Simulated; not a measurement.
## Y, response to strain

The reference is Y in the hcp (Mg type) structure (space group P6_3/mmc, No. 194; a = 3.652 Å, c = 5.703 Å; relaxed with 0.1 eV smearing). Axes: x lies along a and z along c of the hexagonal cell.

Strains are applied to the cell and any free atomic positions relax.

Level of theory: PBE (PAW, no spin-orbit coupling).

Notes on the quantities. pressure: mean of the normal stresses, compression positive; energy relative to the base: free energy F.

```tsv
case	pressure	volume per atom	energy relative to the base
base	0.0 GPa	32.94 Å³	0 meV/atom
uniaxial strain ε_xx = −2.50 %	1.1 GPa	32.12 Å³	+5.0 meV/atom
uniaxial strain ε_xx = −2.00 %	?	32.28 Å³	?
uniaxial strain ε_xx = −1.00 %	0.4 GPa	32.61 Å³	+0.8 meV/atom
uniaxial strain ε_xx = −0.50 %	0.2 GPa	32.78 Å³	+0.2 meV/atom
uniaxial strain ε_xx = +0.50 %	-0.2 GPa	33.11 Å³	+0.2 meV/atom
uniaxial strain ε_xx = +1.00 %	-0.4 GPa	33.27 Å³	+0.7 meV/atom
uniaxial strain ε_xx = +1.50 %	-0.6 GPa	33.44 Å³	+1.7 meV/atom
uniaxial strain ε_xx = +2.00 %	-0.8 GPa	33.60 Å³	+3.0 meV/atom
uniaxial strain ε_xx = +2.50 %	-1.0 GPa	33.77 Å³	+4.6 meV/atom
```

Q: What belongs in the blanks?

A: 
- uniaxial strain ε_xx = −2.00 %, pressure: 0.8 GPa
- uniaxial strain ε_xx = −2.00 %, energy relative to the base: +3.2 meV/atom

Stability against distortions was not tested. The final runs are not spin-polarised.
